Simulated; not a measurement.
The reference is Cs in the bcc (W type) structure (space group Im-3m, No. 229; a = 6.1612 Å; relaxed with 0.1 eV smearing). Axes: x, y, z lie along the cube axes.

The values are results of Kohn–Sham DFT with the PBE functional, run with PAW and 420 eV plane waves, spin-orbit coupling left out, not measurements.

The change: tensor shear ε_xy = +2.00 % (engineering shear γ = 0.0400); the atoms relax in the strained cell.

**Question.** What does the calculation give for the energy relative to the base and stress after the change?

**Answer.** The energy rises by 0.9 meV/atom; the stress (xx, yy, zz, yz, xz, xy; compression positive) is (0.0, 0.0, 0.0, 0.0, 0.0, -0.1) GPa.

No phonon test of stability was made. The final runs are not spin-polarised.
